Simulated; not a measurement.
**PbI2 under load (space group R-3m): band-edge transport data**

Consider the following.

```
PbI2
1.0
    2.18061     1.25898     7.22886
   -2.18061     1.25898     7.22886
    0.00000    -2.51795     7.22886
Pb I
1 2
Cartesian
  0.00000   0.00000   0.00000
  0.00000   0.00000  16.41708
  0.00000   0.00000   5.26951
```

These are PBEsol+D3BJ with spin-orbit coupling, rigid bands (plane waves, PAW) values and carry that method's errors. Condition of this run: uniaxial stress zz = -1 GPa (compression positive) (the target of the relaxation). How the cell was made: cell and atoms relaxed with PBEsol+d3bj, then loaded as said.

band gap: 1.35 eV
electron conductivity mass (300 K, dilute): 0.25 (x), 0.25 (y), 1.88 (z) mₑ
hole conductivity mass (300 K, dilute): 0.65 (x), 0.65 (y), 0.45 (z) mₑ
effective density of states N_c (300 K): 7.4e18 cm⁻³
effective density of states N_v (300 K): 9.8e18 cm⁻³
density-of-states mass, electrons: 0.44 mₑ
density-of-states mass, holes: 0.53 mₑ
Seebeck coefficient, n-type 1e19 cm⁻³, 300 K: -193 μV/K
Seebeck coefficient, p-type 1e19 cm⁻³, 300 K: 219 μV/K

Rigid bands; masses and Seebeck coefficients take one relaxation time τ for all states and one kind of carrier; polarons and phonon drag are left out. Geometry: cell and atoms relaxed with PBEsol+D3(BJ).

PBEsol with a dispersion correction tends to overbind, so the cell can be several per cent short, in bad cases over ten, which usually narrows a gap: PbI2 under load (space group R-3m).
